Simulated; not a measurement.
Start of a relaxation of Y-slab on hBN (a run towards one local minimum of the spacing) (the planes next to the gap being B/N below and Y above; layers strained to one cell):

```
CELL_PARAMETERS angstrom
      9.04568     0.00000     0.00000
     -4.52284     7.83378     0.00000
      0.00000     0.00000    29.53000
ATOMIC_POSITIONS crystal
  B  0.12820 0.17949 0.32171
  B  0.20513 0.48718 0.32171
  B  0.28205 0.79487 0.32171
  B  0.35898 0.10256 0.32171
  B  0.43590 0.41026 0.32171
  B  0.51282 0.71795 0.32171
  B  0.58974 0.02564 0.32171
  B  0.66667 0.33333 0.32171
  B  0.74359 0.64103 0.32171
  B  0.82051 0.94872 0.32171
  B  0.89744 0.25641 0.32171
  B  0.97436 0.56410 0.32171
  B  0.05128 0.87179 0.32171
  N  0.17949 0.05128 0.32171
  N  0.25641 0.35897 0.32171
  N  0.33333 0.66667 0.32171
  N  0.41026 0.97436 0.32171
  N  0.48718 0.28205 0.32171
  N  0.56410 0.58974 0.32171
  N  0.64103 0.89744 0.32171
  N  0.71795 0.20513 0.32171
  N  0.79487 0.51282 0.32171
  N  0.87180 0.82051 0.32171
  N  0.94872 0.12820 0.32171
  N  0.02564 0.43590 0.32171
  N  0.10256 0.74359 0.32171
  Y  0.04762 0.80952 0.39282
  Y  0.19048 0.23810 0.39282
  Y  0.33333 0.66667 0.39282
  Y  0.47619 0.09524 0.39282
  Y  0.61905 0.52381 0.39282
  Y  0.76191 0.95238 0.39282
  Y  0.90476 0.38095 0.39282
  Y  0.00000 0.00000 0.48798
  Y  0.14286 0.42857 0.48798
  Y  0.28571 0.85714 0.48798
  Y  0.42857 0.28571 0.48798
  Y  0.57143 0.71429 0.48798
  Y  0.71429 0.14286 0.48798
  Y  0.85714 0.57143 0.48798
  Y  0.04762 0.80952 0.58314
  Y  0.19048 0.23810 0.58314
  Y  0.33333 0.66667 0.58314
  Y  0.47619 0.09524 0.58314
  Y  0.61905 0.52381 0.58314
  Y  0.76191 0.95238 0.58314
  Y  0.90476 0.38095 0.58314
  Y  0.00000 0.00000 0.67829
  Y  0.14286 0.42857 0.67829
  Y  0.28571 0.85714 0.67829
  Y  0.42857 0.28571 0.67829
  Y  0.57143 0.71429 0.67829
  Y  0.71429 0.14286 0.67829
  Y  0.85714 0.57143 0.67829
```

Calculation: PBE+D3(BJ) (plane waves to 420 eV, PAW). Spin–orbit coupling is left out. Its k-point mesh 4×4×1, Fermi–Dirac width 0.05 eV. A dipole correction is on.

Held fixed: the whole cell; x and y of atoms 41, 42, 43, 44, 45, 46, 47, 48, 49, 50, 51, 52, 53, 54 are held; free forces relaxed under 0.02 eV/Å.

### Question
What does it relax into, and how much energy is released?

### Answer
The energy falls by 5.958 eV, and the end has space group P3, which the start had and the run cannot lower; the largest move of an atom within the cell is 0.598 Å (B13).

```
CELL_PARAMETERS angstrom
      9.04568     0.00000     0.00000
     -4.52284     7.83378     0.00000
      0.00000     0.00000    29.53000
ATOMIC_POSITIONS crystal
  B  0.12822 0.18025 0.30146
  B  0.20271 0.48467 0.32259
  B  0.28196 0.79729 0.32259
  B  0.35835 0.10203 0.31010
  B  0.43348 0.40846 0.31427
  B  0.51533 0.71804 0.32259
  B  0.59154 0.02502 0.31427
  B  0.66667 0.33333 0.32524
  B  0.74368 0.64165 0.31010
  B  0.81975 0.94797 0.30146
  B  0.89797 0.25632 0.31010
  B  0.97498 0.56652 0.31427
  B  0.05203 0.87178 0.30146
  N  0.17953 0.05164 0.30208
  N  0.25281 0.35577 0.31121
  N  0.33333 0.66667 0.32202
  N  0.41336 0.97705 0.31389
  N  0.48438 0.27948 0.31634
  N  0.56369 0.58664 0.31389
  N  0.64423 0.89704 0.31121
  N  0.72052 0.20489 0.31634
  N  0.79511 0.51562 0.31634
  N  0.87211 0.82047 0.30208
  N  0.94836 0.12789 0.30208
  N  0.02295 0.43631 0.31389
  N  0.10296 0.74719 0.31121
  Y  0.04607 0.80455 0.39264
  Y  0.19545 0.24152 0.39264
  Y  0.33333 0.66667 0.40624
  Y  0.47883 0.10010 0.39562
  Y  0.62127 0.52117 0.39562
  Y  0.75848 0.95393 0.39264
  Y  0.89990 0.37873 0.39562
  Y  0.00000 0.00000 0.49182
  Y  0.13876 0.42302 0.49873
  Y  0.28426 0.86124 0.49873
  Y  0.42923 0.28931 0.49346
  Y  0.57698 0.71574 0.49873
  Y  0.71069 0.13993 0.49346
  Y  0.86007 0.57077 0.49346
  Y  0.04762 0.80952 0.59393
  Y  0.19048 0.23810 0.59393
  Y  0.33333 0.66667 0.59565
  Y  0.47619 0.09524 0.59476
  Y  0.61905 0.52381 0.59476
  Y  0.76190 0.95238 0.59393
  Y  0.90476 0.38095 0.59476
  Y  0.00000 0.00000 0.68959
  Y  0.14286 0.42857 0.69206
  Y  0.28571 0.85714 0.69206
  Y  0.42857 0.28571 0.69002
  Y  0.57143 0.71429 0.69206
  Y  0.71429 0.14286 0.69002
  Y  0.85714 0.57143 0.69002
```
